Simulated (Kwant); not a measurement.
Device: π system c1ccc2cc3cc4ccccc4cc3cc2c1 between two chain leads. The π system is taken as planar. Atoms are numbered from 0 in the order of the SMILES. Site energies (eV, carbon 0): [0.0, 0.0, 0.0, 0.0, 0.0, 0.0, 0.0, 0.0, 0.0, 0.0, 0.0, 0.0, 0.0, 0.0, 0.0, 0.0, 0.0, 0.0]. Bonds (i, j, β in eV): (0,1,-2.4) (1,2,-2.4) (2,3,-2.4) (3,4,-2.4) (4,5,-2.4) (5,6,-2.4) (6,7,-2.4) (7,8,-2.4) (8,9,-2.4) (9,10,-2.4) (10,11,-2.4) (11,12,-2.4) (12,13,-2.4) (13,14,-2.4) (14,15,-2.4) (15,16,-2.4) (16,17,-2.4) (17,0,-2.4) (16,3,-2.4) (14,5,-2.4) (12,7,-2.4). Leads: chains of hopping −3.6 eV, joined by −1.2 eV to atoms 0 and 8.

Site energies and bond integrals are typed Hückel values.

Kwant, Hückel tight-binding model, one pz orbital an atom, one spin, coherent transport at 0 K. Conductance is in e²/h.

Sweep values stay those of the base run.

Base results: transmission at E = 0 < 1e-12.

Question: What follows from this one change: contacts moved from atoms [0, 8] to [0, 15]?

Answer: transmission at E = 0 < 1e-12 → 0.039.

Question: What follows from this one change: contacts moved from atoms [0, 8] to [0, 17]?

Answer: transmission at E = 0 < 1e-12 → 0.069.
